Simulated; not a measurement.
## Effect of uniaxial strain ε_zz = −0.50 % on PbSe

Take PbSe in the rock salt structure (space group Fm-3m, No. 225; a = 6.041 Å) as the base. Axes: x, y, z lie along the cube axes.

Modification: the cell is compressed by 0.50 % along z with no lateral relaxation, atoms relaxed at fixed cell.

Calculations: LDA (PAW; 420 eV plane waves; without spin-orbit coupling). Settings: 10×10×10 k-points, 0.05 eV Fermi–Dirac smearing.

```csv
quantity,base,changed,shift
space group,Fm-3m (No. 225),I4/mmm (No. 139),–
energy relative to the base (free energy F),0 meV/atom,+0.3 meV/atom,+0.3 meV/atom
"pressure (mean of the normal stresses, compression positive)",0.0 GPa,0.3 GPa,+0.3 GPa
band gap,zero,zero,–
"valley order (the lowest conduction-band minima on the path, energy above the VBM, named in the base's zone)","L along ⟨111⟩ 0.05 eV; a point along ⟨110⟩, about 0.6 Å⁻¹ from Γ 0.94 eV","L along [1-11] 0.03 eV; a point along [1-10], about 0.6 Å⁻¹ from Γ 0.92 eV",–
"stress (xx, yy, zz, yz, xz, xy; compression positive) (rough)",–,"(0.1, 0.1, 0.8, 0.0, 0.0, 0.0) GPa",–
```

Final structure:

```
CELL_PARAMETERS angstrom
      0.00000     3.02042     3.00531
      3.02042     0.00000     3.00531
      3.02042     3.02042     0.00000
ATOMIC_POSITIONS crystal
  Pb 0.00000 0.00000 0.00000
  Se 0.50000 0.50000 0.50000
```

Without a gap, meshes like the base's 10×10×10 leave anisotropic stresses uncertain by several tenths of a GPa, and small strain energies with them. Spin-orbit coupling, missing from the scalar runs, can matter with Pb. Stability against distortions was not tested. All final runs are without spin polarisation. Gaps under 0.05 eV, about the width of the smearing, are given as zero. The zero or small gap of PbSe can change with the level of theory.
